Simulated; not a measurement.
Defect: interstitial Li in zinc-blende ZnS, charge state +1. These are PBE, PAW (plane waves to 420 eV) values and carry that method's errors.

The input:

Input:
```yaml
crystal:
  lattice:
    - [10.88716128, 0.0, 0.0]
    - [0.0, 10.88716128, 0.0]
    - [0.0, 0.0, 10.88716128]
  atoms:
    - { symbol: Zn, position: [-0.0008541, 0.0001363, 0.0001367] }
    - { symbol: Zn, position: [-0.0036215, -0.002499, 0.5034268] }
    - { symbol: Zn, position: [-0.0032842, 0.503854, -0.0019979] }
    - { symbol: Zn, position: [-0.001088, 0.500317, 0.500962] }
    - { symbol: Zn, position: [0.5028809, -0.0031142, -0.0037802] }
    - { symbol: Zn, position: [0.499426, -0.0004127, 0.501279] }
    - { symbol: Zn, position: [0.5000364, 0.5007047, 0.0006425] }
    - { symbol: Zn, position: [0.5026112, 0.5026787, 0.5034731] }
    - { symbol: S, position: [0.1266919, 0.1239003, 0.3743534] }
    - { symbol: S, position: [0.1244742, 0.1255248, 0.8749724] }
    - { symbol: S, position: [0.1240068, 0.6256934, 0.375395] }
    - { symbol: S, position: [0.1249202, 0.6252024, 0.8756528] }
    - { symbol: S, position: [0.6245313, 0.1254755, 0.3760544] }
    - { symbol: S, position: [0.6251774, 0.1254614, 0.8752033] }
    - { symbol: S, position: [0.6247701, 0.6251322, 0.3757373] }
    - { symbol: S, position: [0.6239698, 0.6255833, 0.8763574] }
    - { symbol: Zn, position: [-0.0006934, 0.2553432, 0.2519063] }
    - { symbol: Zn, position: [-0.0017842, 0.2503969, 0.7510099] }
    - { symbol: Zn, position: [-0.0016971, 0.750704, 0.250786] }
    - { symbol: Zn, position: [-0.0003574, 0.7499599, 0.75009] }
    - { symbol: Zn, position: [0.5048761, 0.245831, 0.2569101] }
    - { symbol: Zn, position: [0.5008026, 0.2503296, 0.7505812] }
    - { symbol: Zn, position: [0.5010895, 0.7501825, 0.2505232] }
    - { symbol: Zn, position: [0.499253, 0.7497259, 0.7501478] }
    - { symbol: S, position: [0.126726, 0.3748566, 0.1308214] }
    - { symbol: S, position: [0.1241374, 0.3748027, 0.6261511] }
    - { symbol: S, position: [0.1245475, 0.874758, 0.1256354] }
    - { symbol: S, position: [0.1246674, 0.8748615, 0.6245825] }
    - { symbol: S, position: [0.6251002, 0.3754808, 0.12582] }
    - { symbol: S, position: [0.6249993, 0.3755141, 0.6260711] }
    - { symbol: S, position: [0.624741, 0.8757117, 0.1255514] }
    - { symbol: S, position: [0.6240008, 0.8751864, 0.6254511] }
    - { symbol: Zn, position: [0.2505004, -0.0089593, 0.2450575] }
    - { symbol: Zn, position: [0.2487794, -0.0009226, 0.7502043] }
    - { symbol: Zn, position: [0.2490946, 0.5032893, 0.2540899] }
    - { symbol: Zn, position: [0.2493586, 0.5008877, 0.7501163] }
    - { symbol: Zn, position: [0.7491651, 0.0004491, 0.2503687] }
    - { symbol: Zn, position: [0.7496174, -0.0006558, 0.7505325] }
    - { symbol: Zn, position: [0.7498482, 0.5012398, 0.2510242] }
    - { symbol: Zn, position: [0.7497521, 0.5013834, 0.7514484] }
    - { symbol: S, position: [0.3795374, 0.1264734, 0.1234595] }
    - { symbol: S, position: [0.374492, 0.1249875, 0.6263752] }
    - { symbol: S, position: [0.3747101, 0.6258, 0.125842] }
    - { symbol: S, position: [0.3740474, 0.6248878, 0.6250383] }
    - { symbol: S, position: [0.8742102, 0.1257912, 0.1253034] }
    - { symbol: S, position: [0.8746465, 0.125076, 0.6259459] }
    - { symbol: S, position: [0.8741601, 0.6258905, 0.1261245] }
    - { symbol: S, position: [0.8748664, 0.625258, 0.6252002] }
    - { symbol: Zn, position: [0.2509922, 0.2492898, -0.0139751] }
    - { symbol: Zn, position: [0.2490721, 0.246898, 0.5117087] }
    - { symbol: Zn, position: [0.2495622, 0.7501533, -0.0001572] }
    - { symbol: Zn, position: [0.2495532, 0.7496596, 0.5006344] }
    - { symbol: Zn, position: [0.7493837, 0.2508101, -0.0002235] }
    - { symbol: Zn, position: [0.7491181, 0.2500904, 0.5023416] }
    - { symbol: Zn, position: [0.7496629, 0.7507678, 0.0004528] }
    - { symbol: Zn, position: [0.7496768, 0.7508338, 0.5009243] }
    - { symbol: S, position: [0.3817512, 0.3797277, 0.3809146] }
    - { symbol: S, position: [0.3747947, 0.3754955, 0.8748157] }
    - { symbol: S, position: [0.3747649, 0.874429, 0.3752746] }
    - { symbol: S, position: [0.3737618, 0.8748323, 0.8748918] }
    - { symbol: S, position: [0.8740463, 0.3748831, 0.3759901] }
    - { symbol: S, position: [0.8746172, 0.3756111, 0.8763901] }
    - { symbol: S, position: [0.874152, 0.8761655, 0.3749132] }
    - { symbol: S, position: [0.8751719, 0.8752865, 0.8756462] }
    - { symbol: Li, position: [0.2531957, 0.2488783, 0.2481623] }
  symmetry: { detect: false }
basis:
  ecutwfc: 420
  ecutrho_ratio: 4
  xc_grid: 2
kpoints:
  mp_grid: { grid: [1, 1, 1] }
hamiltonian:
  xc: pbe
  dispersion: none
  pseudopotentials: { kind: paw }
total_charge: 1
scf:
  occupations: { method: fermi_dirac, width: 0.01 }
  n_extra_bands: 22
  lower_state_search: "off"
relax:
  f_tol: 0.025
  max_steps: 70
  adjacent_minimum: "off"
  escape_saddle: false
output:
  forces: true
```

What the program printed (shortened: later set-up and iteration lines, positions, band rows, forces cut):

```
Relaxation: its limit of steps is 70 (relax.max_steps)
WARN dft: RAYON_NUM_THREADS=4 ignored (pool sized by the plan → 4); use --threads N
Pseudopotentials: kind: paw
Pseudopotential: Zn, paw, valence charge 12
Pseudopotential: S, paw, valence charge 6
Pseudopotential: Li, paw, valence charge 3
Functional definition: PBE
Crystal: 65 atoms, lattice volume = 1290.458 Å³
Basis set: ecut = 420 eV, 25269 PW (Γ), exchange–correlation on 150×150×150 points (8 copies of the dense FFT grid, shifted against one another)
Bands: 311, of which v1, the nominal top of the filled ones, is band 289 counted from 1 (288 counted from 0)
Symmetry: 1 space group operations
k-points: 1
Initial density: superposition of atomic densities (neutral atoms scaled as one to the charged cell's electrons …
Initial wavefunctions: pseudopotential atomic-orbital guess
Eigensolver: davidson (1 slots, one band per worker (no LLC map))
Functional: x = pbe(κ = 0.804, μ = 0.2195149727645171), c = pbe(β = 0.06672455060314922)
SCF iter   1: F=—  HF=-135338.183292 eV  |F-HF|=—  |Δ(HF+E_count)|=         —  Δρ=7.64e-3  dr2=4.74e-1  ethr=1.77e-3  ⟨swp⟩=5.0  Hψ=1313  notcnv=0  defer=4
all-band conjugate gradients solve this SCF's bands
preconditioner: auto → Resta (q_TF=auto, 2.386 Å⁻¹)
SCF iter   2: F=—  HF=-135338.036022 eV  |F-HF|=—  |Δ(HF+E_count)|=   1.47e-1  Δρ=8.19e-4  dr2=1.40e-2  ethr=8.21e-5  ⟨swp⟩=2.0  Hψ=650  notcnv=0  defer=14
SCF iter   3: F=—  HF=-135338.010172 eV  |F-HF|=—  |Δ(HF+E_count)|=   2.59e-2  Δρ=1.17e-3  dr2=2.10e-2  ethr=2.41e-6  ⟨swp⟩=2.0  Hψ=561  notcnv=0  defer=14
SCF iter   4: F=—  HF=-135338.006432 eV  |F-HF|=—  |Δ(HF+E_count)|=   3.74e-3  Δρ=3.31e-4  dr2=2.99e-3  ethr=2.41e-6  ⟨swp⟩=2.0  Hψ=457  notcnv=0  defer=14
SCF iter   5: F=—  HF=-135338.007731 eV  |F-HF|=—  |Δ(HF+E_count)|=   1.30e-3  Δρ=1.75e-4  dr2=5.10e-4  ethr=5.18e-7  ⟨swp⟩=2.0  Hψ=521  notcnv=0  defer=14
SCF iter   6: F=—  HF=-135338.007746 eV  |F-HF|=—  |Δ(HF+E_count)|=   1.51e-5  Δρ=6.82e-5  dr2=6.72e-5  ethr=8.82e-8  ⟨swp⟩=2.0  Hψ=553  notcnv=0  defer=14
SCF iter   7: F=-135338.007806 eV  HF=-135338.007797 eV  |F-HF|=9.08e-6  |Δ(HF+E_count)|=   5.12e-5  Δρ=1.42e-5  dr2=3.31e-6  ethr=2.70e-9  ⟨swp⟩=4.0  Hψ=1181  notcnv=0
SCF 1 converged in 7 iterations: F = -135338.007806 eV  dr2 = 3.31e-6
relax step   1: F+E_penalty+E_count = -135338.00780634 eV  Δ(F+E_penalty+E_count) = +0.000e0 eV  Δτ_max = 0.0000 Å  (7 SCF iters, dr2 threshold 1.56e-5 eV, accepted)
density extrapolation: transplant  |δρ|_rms = 3.221e-2 e/Å³  SAD shift = 9.782e-2 e/Å³
SCF 2 converged in 5 iterations: F = -135338.155837 eV  dr2 = 3.05e-5
relax step   2: F+E_penalty+E_count = -135338.15583683 eV  Δ(F+E_penalty+E_count) = -1.480e-1 eV  Δτ_max = 0.0913 Å  (5 SCF iters, dr2 threshold 3.66e-5 eV, accepted)
density extrapolation: transplant  |δρ|_rms = 3.223e-2 e/Å³  SAD shift = 1.272e-1 e/Å³
SCF 3 converged in 6 iterations: F = -135338.215558 eV  dr2 = 3.83e-6
relax step   3: F+E_penalty+E_count = -135338.21555820 eV  Δ(F+E_penalty+E_count) = -5.972e-2 eV  Δτ_max = 0.0695 Å  (6 SCF iters, dr2 threshold 7.89e-6 eV, accepted)
SCF 4 converged in 4 iterations: F = -135338.215560 eV  dr2 = 2.76e-8
relax step   4: F+E_penalty+E_count = -135338.21555995 eV  Δ(F+E_penalty+E_count) = -1.753e-6 eV  Δτ_max = 0.0000 Å  (4 SCF iters, accepted)
SCF converged after 4 iterations
Stability not checked (too_few_readings)
Free energy (F): -135338.215560 eV
Harris-Foulkes:  -135338.215560 eV  (|F-HF|=2.47e-9)
Internal energy: -135338.215560 eV  (E = F + TS)
E sigma→0 (E₀):  -135338.215560 eV
Fermi energy:    6.589477 eV
--- Per-component energies (eV) ---
  E_band       = 1.751317
  E_kinetic    = 7633.533039
  E_local      = -65739.863834  (includes V_loc(G=0)·N_el)
  E_nonlocal   = 20539.069720
  E_hartree    = 27467.860596
  E_xc         = -7496.867641
  E_vxc        = -4460.305344  (∫ρ·V_xc dr)
  E_paw        = -77744.261176  (= ΣΔE_a)
  E_vpaw       = -12906.392640  (= ΣTr[D̂ρ^β])
  E_aug_tail   = -0.011232  (compensation charges beyond the density's cutoff)
  E_ewald      = -39997.675032
  E_smearing   = -0.000000  (= −TS)
  E_closure    = 0.000000  (closes the sum)
  E_deformation_potential = 11.709616  (in the stress; not in F)
  Σ components = -135338.215560   (vs F -135338.215560, Δ=0.00e0)
  [band-id]    e_kinetic+e_local+e_nonlocal+2·e_hartree+e_vxc+e_vpaw+e_augmentation_tail = 1.750900   (vs E_band 1.751317, Δ=-4.17e-4)
--- Band table ---
  band table: none
--- Relaxed structure (4 steps of the walk, 4 accepted, 0 SCFs on fresh bases) ---
```
